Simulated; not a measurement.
Base system: a 15-atom supercell of MoSi$_{2}$ (space group I4/mmm, No. 139) at its relaxed geometry.

```yaml
crystal:
  lattice:
    - [-4.80258, 1.60086, 3.90929]
    - [4.80258, -1.60086, 3.90929]
    - [1.60086, 4.80258, -3.90929]
  atoms:
    - { symbol: Mo, position: [0.00000, 0.00000, 0.00000] }
    - { symbol: Mo, position: [0.80000, 0.40000, 0.20000] }
    - { symbol: Mo, position: [0.40000, 0.20000, 0.60000] }
    - { symbol: Mo, position: [0.60000, 0.80000, 0.40000] }
    - { symbol: Mo, position: [0.20000, 0.60000, 0.80000] }
    - { symbol: Si, position: [0.33530, 0.33530, 0.00000] }
    - { symbol: Si, position: [0.13530, 0.73530, 0.20000] }
    - { symbol: Si, position: [0.73530, 0.53530, 0.60000] }
    - { symbol: Si, position: [0.93530, 0.13530, 0.40000] }
    - { symbol: Si, position: [0.53530, 0.93530, 0.80000] }
    - { symbol: Si, position: [0.66470, 0.66470, 0.00000] }
    - { symbol: Si, position: [0.46470, 0.06470, 0.20000] }
    - { symbol: Si, position: [0.06470, 0.86470, 0.60000] }
    - { symbol: Si, position: [0.26470, 0.46470, 0.40000] }
    - { symbol: Si, position: [0.86470, 0.26470, 0.80000] }
```

Level of theory: Kohn–Sham DFT with the r2SCAN functional, run with PAW and 500 eV plane waves, no spin-orbit coupling.

For the base:

The pressure is 0.0 GPa and the distance from the defect site to its single nearest host atom, a Si, is 258 pm.

Perturbation: a neutral Mo on a Si site (antisite), atoms relaxed at fixed cell.

Tabulated Pauling electronegativity and covalent radius: Si 1.90, 1.11 Å; Mo 2.16, 1.54 Å.

### Question
What does the calculation give for the pressure, distance from the defect site to that nearest Si atom, largest displacement of a host atom from its site in the perfect cell and energy gained by relaxation after the change?

### Answer
The pressure goes from zero to 7.8 GPa; the distance from the defect site to that nearest Si atom increases from 258 pm to 260 pm; the largest displacement of a host atom from its site in the perfect cell comes out as 0.04 Å; the energy gained by relaxation amounts to 0.07 eV.

Small neutral supercell, no image correction; dilute-limit values will differ. The mesh is coarse for the gapless case; energies that involve it are rough. No symmetry-breaking start was tried, so stability is untested.
